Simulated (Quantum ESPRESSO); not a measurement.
Troubleshooting Quantum ESPRESSO: a failed run on P2Pd2O7 (C2/c, 22 atoms in the cell). The aim is a self-consistent single point with DFT, LDA (PZ), plane waves, GBRV 1.5 ultrasoft (LDA) pseudopotentials.

Input:

```fortran
&CONTROL
    calculation = 'scf'
    outdir = './tmp/'
    pseudo_dir = './'
    tprnfor = .true.
    tstress = .true.
/
&SYSTEM
    ibrav = 0
    nat = 22
    ntyp = 3
    ecutwfc = 40
    ecutrho = 320
    occupations = 'fixed'
    nbnd = 89
    tot_charge = -1
/
&ELECTRONS
    conv_thr = 1.0d-10
/
ATOMIC_SPECIES
P     30.9738  p_lda_v1.5.uspp.F.UPF
Pd   106.4200  pd_lda_v1.4.uspp.F.UPF
O     15.9990  o_lda_v1.2.uspp.F.UPF
ATOMIC_POSITIONS {crystal}
P     0.731970000    0.486690000    0.267680000
P     0.268030000    0.513310000    0.732320000
P     0.513310000    0.268030000    0.232320000
P     0.486690000    0.731970000    0.767680000
Pd    0.000000000    0.500000000    0.000000000
Pd    0.500000000    0.000000000    0.500000000
Pd    0.000000000    0.000000000    0.500000000
Pd    0.000000000    0.000000000    0.000000000
O     0.485110000    0.514890000    0.250000000
O     0.514890000    0.485110000    0.750000000
O     0.611510000    0.768430000    0.287510000
O     0.388490000    0.231570000    0.712490000
O     0.231570000    0.388490000    0.212490000
O     0.768430000    0.611510000    0.787510000
O     0.301430000    0.923890000    0.909070000
O     0.698570000    0.076110000    0.090930000
O     0.076110000    0.698570000    0.590930000
O     0.923890000    0.301430000    0.409070000
O     0.141380000    0.635680000    0.908800000
O     0.858620000    0.364320000    0.091200000
O     0.364320000    0.858620000    0.591200000
O     0.635680000    0.141380000    0.408800000
K_POINTS {automatic}
4 4 2  0 0 0
CELL_PARAMETERS {angstrom}
   6.497720000    -2.604303000     0.000000000
   6.497720000     2.604303000     0.000000000
  -1.052706000     0.000000000     7.843502000
```

The program printed (abridged):

```
     Self-consistent Calculation

     iteration #  1     ecut=    40.00 Ry     beta= 0.70

     negative rho (up, down):  2.893E-01 0.000E+00

     WARNING: integrated charge=   168.30000000, expected=   169.00000000

 %%%%%%%%%%%%%%%%%%%%%%%%%%%%%%%%%%%%%%%%%%%%%%%%%%%%%%%%%%%%%%%%%%%%%%%%%%%%%%
     Error in routine electrons (1):
     charge is wrong: smearing is needed
 %%%%%%%%%%%%%%%%%%%%%%%%%%%%%%%%%%%%%%%%%%%%%%%%%%%%%%%%%%%%%%%%%%%%%%%%%%%%%%

     stopping ...
```

Problem. Read the log: what does the program object to, and what is the fix?

Solution. The program objects to the integrated charge, which doesn't match the expected 169 electrons, and asks for smearing. The cause is an unintended net charge: `tot_charge = -1` makes the electron count odd, and fixed occupations without spin polarisation fill each band with two electrons. To fix it, remove the charge. The program stopped with an error at about iteration 1.

An input that runs soundly differs in these lines (not the only fix; some lines may just follow from the change or write a value another way):
```diff
-    nbnd = 89
-    tot_charge = -1
+    nbnd = 88
```

With that input, the run converged in 15 iterations: free energy E − TS -17820.6188 eV; top of the valence band (on the code's own zero) 7.24 eV; gap on the k-point mesh 1.02 eV; pressure 5.71 GPa; largest force (vector length) 1.517 eV/Å (DFT, LDA (PZ), plane waves, GBRV 1.5 ultrasoft (LDA) pseudopotentials).

On the sound input: the starting cell comes from a database of computed structures (which also holds hypothetical and non-ambient phases and stackings), without a prior relaxation at this level. Its lattice was rescaled by a random factor within 2.5 % of one. With a pressure of about 6 GPa the cell is away from its equilibrium volume at this level. Forces in this geometry exceed 1 eV/Å.
